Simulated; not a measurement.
Consider SnO₂ in the rutile structure (space group P4_2/mnm, No. 136; a = 4.828 Å, c = 3.238 Å). Axes: x, y, z lie along a, b, c of the conventional cell.

All numbers come from PBE/PAW, without spin-orbit coupling.

Perturbation: uniaxial strain ε_xx = −3.00 %, all other strain components held at zero, atoms relaxed at fixed cell.

**Question.** Predict the stress tensor and what it implies for the stiffness.

**Answer.** Stress of the strained cell less that of the base (GPa, compression positive):
```
   6.64    0.00    0.00
   0.00    4.79    0.00
   0.00    0.00    4.10
```

Then −Δσ_ii/ε with ε = -0.0300 gives secant stiffness values (nonlinear terms included at this strain): C11 ≈ 221 GPa, C12 ≈ 160 GPa and C13 ≈ 137 GPa.

As a check, the harmonic strain energy −½ V₀ Δσ:ε is 7.8 meV/atom; the computed energy rise is 7.7 meV/atom.

No phonon test of stability was made.
